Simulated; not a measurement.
# Response to strain in Ba2FeMoO6

The reference is Ba$_{2}$FeMoO$_{6}$ (space group Fm-3m, No. 225; a = 8.012 Å; ferromagnetic). Axes: x, y, z lie along the cube axes.

Strains are applied to the cell and any free atomic positions relax; under biaxial strain the out-of-plane vector relaxes too.

Calculations: PBEsol (PAW; 420 eV plane waves; without spin-orbit coupling).

Notes on the quantities. pressure: mean of the normal stresses, compression positive; energy relative to the base: free energy F.

```json
[
 {"case": "base", "shortest interatomic distance": "194.2 pm", "space group": "Fm-3m (No. 225)", "pressure": "0.0 GPa", "energy relative to the base": "0 meV/atom", "largest site moment": "3.51 μB"},
 {"case": "biaxial strain +1.11 %, plane normal [111], relaxed out of plane", "shortest interatomic distance": "194.7 pm", "space group": "R-3m (No. 166)", "pressure": "-2.2 GPa", "energy relative to the base": "+3.0 meV/atom", "largest site moment": "3.52 μB"},
 {"case": "uniaxial strain ε_yy = −4.72 %", "shortest interatomic distance": "189.4 pm", "space group": "I4/mmm (No. 139)", "pressure": "9.1 GPa", "energy relative to the base": "+26 meV/atom", "largest site moment": "3.38 μB"},
 {"case": "tensor shear ε_xz = −0.70 %", "shortest interatomic distance": "194.2 pm", "space group": "Immm (No. 71)", "pressure": "0.0 GPa", "energy relative to the base": "+0.7 meV/atom", "largest site moment": "3.51 μB"}
]
```

Without a gap, meshes like the base's 10×10×10 leave anisotropic stresses uncertain by several tenths of a GPa, and small strain energies with them. Whether these cells are dynamically stable was not tested. No Hubbard U is applied and the magnetic state is the run's own (Ba2FeMoO6 ferromagnetic); small cells can't hold the antiferromagnetic order that many such compounds have, so gaps and moments can be off. The base started in P-1 and relaxed to Fm-3m at this level.
